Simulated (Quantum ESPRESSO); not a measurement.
# Habitual settings against a tight run: NiTe (P6_3/mmc, 4 atoms in the cell)

Self-consistent single point.

```yaml
crystal:
  lattice:
    - [3.89218, 0.00000, 0.00000]
    - [-1.94609, 3.37073, 0.00000]
    - [0.00000, 0.00000, 5.16334]
  atoms:
    - { symbol: Ni, position: [0.00000, 0.00000, 0.00000] }
    - { symbol: Ni, position: [0.00000, 0.00000, 0.50000] }
    - { symbol: Te, position: [0.33333, 0.66667, 0.25000] }
    - { symbol: Te, position: [0.66667, 0.33333, 0.75000] }
```

Level of theory: PBEsol, PSlibrary PAW (PBE) pseudopotentials (plane waves; Quantum ESPRESSO).

Base settings: ecutwfc = 50 Ry; ecutrho = 300 Ry; occupations = smearing; smearing = gauss; degauss = 0.0036749 Ry; input_dft = pbesol; potentials = {Ni: Ni.pbe-n-kjpaw_psl.1.0.0.UPF, Te: Te.pbe-n-kjpaw_psl.1.0.0.UPF}; K_POINTS = automatic 8 8 5 0 0 0; conv_thr = 1e-09 Ry.

Tight run (finer mesh or higher cutoff; not a proven limit): ecutwfc: 50 Ry → 70 Ry; ecutrho: 300 Ry → 420 Ry; conv_thr: 1e-09 Ry → 7.3e-11 Ry; K_POINTS: automatic 8 8 5 0 0 0 → automatic 11 11 7 0 0 0. It gave Fermi level (on the code's own zero) 12.15 eV; pressure 6.67 GPa.

Quick runs, as changes from the base:
- A: the base itself
- B: ecutwfc: 50 Ry → 30 Ry; ecutrho: 300 Ry → 180 Ry; smearing: gauss → fd; degauss: 0.0036749 Ry → 0.0099958 Ry; input_dft: pbesol → default; pseudopotentials: {Ni: Ni.pbe-n-kjpaw_psl.1.0.0.UPF, Te: Te.pbe-n-kjpaw_psl.1.0.0.UPF} → {Ni: Ni.pz-n-kjpaw_psl.1.0.0.UPF, Te: Te.pz-n-kjpaw_psl.1.0.0.UPF}; K_POINTS: automatic 8 8 5 0 0 0 → automatic 3 3 3 1 1 1 [LDA (PZ)]
- C: ecutwfc: 50 Ry → 25 Ry; ecutrho: 300 Ry → 150 Ry; smearing: gauss → cold; degauss: 0.0036749 Ry → 0.0147 Ry; input_dft: pbesol → default; conv_thr: 1e-09 Ry → 7.3e-05 Ry; pseudopotentials: {Ni: Ni.pbe-n-kjpaw_psl.1.0.0.UPF, Te: Te.pbe-n-kjpaw_psl.1.0.0.UPF} → {Ni: Ni.pz-n-kjpaw_psl.1.0.0.UPF, Te: Te.pz-n-kjpaw_psl.1.0.0.UPF}; K_POINTS: automatic 8 8 5 0 0 0 → automatic 8 8 8 0 0 0 [LDA (PZ)]
- D: ecutwfc: 50 Ry → 40 Ry; ecutrho: 300 Ry → 240 Ry; K_POINTS: automatic 8 8 5 0 0 0 → automatic 6 6 6 0 0 0
- E: ecutwfc: 50 Ry → 25 Ry; ecutrho: 300 Ry → 150 Ry; K_POINTS: automatic 8 8 5 0 0 0 → automatic 4 4 4 0 0 0
- F: K_POINTS: automatic 8 8 5 0 0 0 → automatic 4 4 4 1 1 1

Energies are extrapolated to zero smearing width, which holds to low order in the width alone (under cold and Methfessel-Paxton smearing the free energy itself is taken).

Dashes: energy of B, C, another energy zero; time of B, C, E, under 30 s; pressure of C, not trusted under this conv_thr with d or f elements.

† marks runs with another functional, U, potentials or spin treatment: their distance from the tight run is not a convergence error alone.

The count of work is k-points × plane waves × bands × iterations; it is no time. Core times come from one kind of shared machine and are given to one figure; runs under 30 s give none.

The starting cell comes from a database of computed structures (which also holds hypothetical and non-ambient phases and stackings), without a prior relaxation at this level. Its lattice was rescaled by a random factor within 2.5 % of one. Spin polarisation is off, so a magnetic state, if there is one, cannot be reached. In the base run, with a pressure of about 6 GPa the cell is away from its equilibrium volume at this level.

| run | energy less tight (meV/atom) | pressure less tight (GPa) | count of work / tight | core time / tight (rough) |
|---|---|---|---|---|
| A | 7.8 | -0.34 | 0.31 | 0.4 |
| B† | – | -7.54 | 0.035 | – |
| C† | – | – | 0.076 | – |
| D | 30.6 | -0.55 | 0.21 | 0.4 |
| E | 517.8 | -32.40 | 0.044 | – |
| F | 4.2 | -0.15 | 0.13 | 0.3 |

Among the runs at the tight run's level, the energy misses run from 4.2 to 517.8 meV/atom.
